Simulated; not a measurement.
## Li, alloy series

Start from Li in the bcc (W type) structure (space group Im-3m, No. 229).

```cif
data_Li
_chemical_formula_sum 'Li1'
_space_group_name_H-M_alt 'P 1'
_space_group_IT_number 1
_cell_length_a 2.97495
_cell_length_b 2.97495
_cell_length_c 2.97495
_cell_angle_alpha 109.471
_cell_angle_beta 109.471
_cell_angle_gamma 109.471
loop_
_space_group_symop_operation_xyz
  'x, y, z'
loop_
_atom_site_label
_atom_site_type_symbol
_atom_site_fract_x
_atom_site_fract_y
_atom_site_fract_z
_atom_site_occupancy
Li1 Li 0.00000 0.00000 0.00000 1
```

The other end (x = 1) is K in the bcc (W type) structure (space group Im-3m, No. 229): 73.56 Å³/atom, gap zero.

K replaces a fraction x of Li; each row is one arrangement (x, atoms in the cell, starting space group or random), fully relaxed.

Levels (PAW): PBE (420 eV, spin-orbit coupling left out); r2SCAN (500 eV, no spin-orbit coupling).

The base cell above is that of PBE; each level relaxes its own structures.

Notes on the quantities. mixing energy: to 0.01 eV only: unlike meshes or grids.

| case | mixing energy, PBE | mixing energy, r2SCAN |
|---|---|---|
| x(K) = 0.25, 4 atoms, R-3m | +0.19 eV/atom | [?] |
| x(K) = 0.25, 4 atoms, Cmmm | +0.10 eV/atom | [?] |
| x(K) = 0.5, 4 atoms, Fd-3m | +0.16 eV/atom | +0.15 eV/atom |
| x(K) = 0.75, 4 atoms, Immm | +0.10 eV/atom | +0.09 eV/atom |

### Question
Complete the table.

### Answer

- x(K) = 0.25, 4 atoms, R-3m, mixing energy, r2SCAN: +0.18 eV/atom
- x(K) = 0.25, 4 atoms, Cmmm, mixing energy, r2SCAN: +0.10 eV/atom

The two levels differ by at most about 0.02 eV/atom. Near ties aside, they put the cases in the same order.

These are small ordered cells, not random alloys; other orderings at the same x differ. No phonon test of stability was made. Under x(K) = 0.25, 4 atoms, Cmmm and x(K) = 0.25, 4 atoms, Cmmm the cell changed shape so far that it is another structure.
